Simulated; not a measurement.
## Short convergence ladders for Sc (P-3m1, 2 atoms in the cell)

```xyz
2
Lattice="1.6600 -2.8751 0.0000 1.6600 2.8751 0.0000 0.0000 0.0000 5.2858" Properties=species:S:1:pos:R:3 pbc="T T T"
Sc     1.6600     0.9584     1.3715
Sc     1.6600    -0.9584     3.9644
```

Base method: PBE (plane waves, PAW).

Base settings: basis.ecutwfc = 420 eV; kpoints.mp_grid.grid = 11 11 6; hamiltonian.xc = pbe; hamiltonian.pseudopotentials = {kind: paw} (the program's default PAW files); scf.occupations.method = fermi_dirac; scf.occupations.width = 0.1 eV.

The count of work is k-points × plane waves × bands × iterations; it is no time. 

**The width of Fermi-Dirac smearing**

In this ladder: kpoints.mp_grid.grid = 18 18 10.

Narrow widths need finer meshes than wide ones, so the last steps can hold mesh noise.

Only quantities that move along the ladder and can be compared are tabulated; pressure and forces are left out, as mesh noise rules them at narrow widths.

```tsv
scf.occupations.width	free energy less the last step's (meV/atom)	energy extrapolated to zero width less the last step's (meV/atom)
1 eV	-2255.68	-304.15
0.5 eV	-624.09	-50.28
0.3 eV	-222.92	-20.84
0.2 eV	-89.02	-10.20
0.1 eV	0.00	0.00
```

Widest scf.occupations.width that holds the energy extrapolated to zero width within 2 meV/atom: not settled: the last two steps still differ by 10 meV/atom, over half the tolerance, so the ladder does not show it.

Widest scf.occupations.width that holds the free energy within 5 meV/atom: not settled: the last two steps still differ by 89 meV/atom, over half the tolerance, so the ladder does not show it.

The extrapolation to zero width removes most of the smearing's effect on the energy.

**The width of Methfessel-Paxton smearing**

In this ladder: kpoints.mp_grid.grid = 18 18 10; scf.occupations.method = methfessel_paxton.

Narrow widths need finer meshes than wide ones, so the last steps can hold mesh noise.

Only quantities that move along the ladder and can be compared are tabulated; pressure and forces are left out, as mesh noise rules them at narrow widths.

| scf.occupations.width | free energy less the last step's (meV/atom) |
|---|---|
| 1 eV | -29.17 |
| 0.5 eV | -12.91 |
| 0.3 eV | -3.51 |
| 0.2 eV | -1.07 |
| 0.1 eV | -0.20 |
| 0.05 eV | 0.00 |

Widest scf.occupations.width that holds the free energy within 5 meV/atom of the last step, with all finer ones: 0.3 eV; the step before is off by 13 meV/atom.

**The mesh under tetrahedron occupations**

In this ladder: scf.occupations.method = tetrahedron; scf.occupations.width = default.

Only quantities that move along the ladder and can be compared are tabulated.

| kpoints.mp_grid.grid | free energy less the last step's (meV/atom) | pressure (GPa) | largest difference of a force vector from the last step's (eV/Å) | count of work / last |
|---|---|---|---|---|
| 5 5 3 | 11.85 | -0.92 | 0.009 | 0.012 |
| 6 6 3 | 3.64 | -1.27 | 0.006 | 0.019 |
| 7 7 4 | -5.19 | -1.21 | 0.002 | 0.027 |
| 9 9 5 | 0.37 | -1.14 | 0.003 | 0.049 |
| 11 11 6 | 0.14 | -1.18 | 0.002 | 0.082 |
| 14 14 8 | 0.05 | -1.19 | 0.001 | 0.19 |
| 17 17 10 | 0.06 | -1.19 | 0.000 | 0.29 |
| 21 21 12 | 0.03 | -1.19 | 0.000 | 0.59 |
| 27 27 15 | 0.00 | -1.19 | 0.000 | 1.0 |

Coarsest kpoints.mp_grid.grid that holds the forces within 0.005 eV/Å of the last step, with all finer ones: 7 7 4, at 0.027 of the last step's count of work; the step before is off by 0.006 eV/Å.

Coarsest kpoints.mp_grid.grid that holds the free energy within 0.5 meV/atom of the last step, with all finer ones: 9 9 5, at 0.049 of the last step's count of work; the step before is off by 5.2 meV/atom.

Coarsest kpoints.mp_grid.grid that holds the pressure within 0.1 GPa of the last step, with all finer ones: 6 6 3, at 0.019 of the last step's count of work; the step before is off by 0.27 GPa.

On the base run: the starting cell has typed, rounded lattice constants, without a prior relaxation at this level. Its lattice was rescaled by up to half a per cent. One atom was moved a little off its site on purpose. The program's pressure includes its estimate of the finite-basis (Pulay) stress.

Left out of this page: 4 runs of the series outside the window shown, repeating another row's setting, or not comparable.

Keys are those of the program.
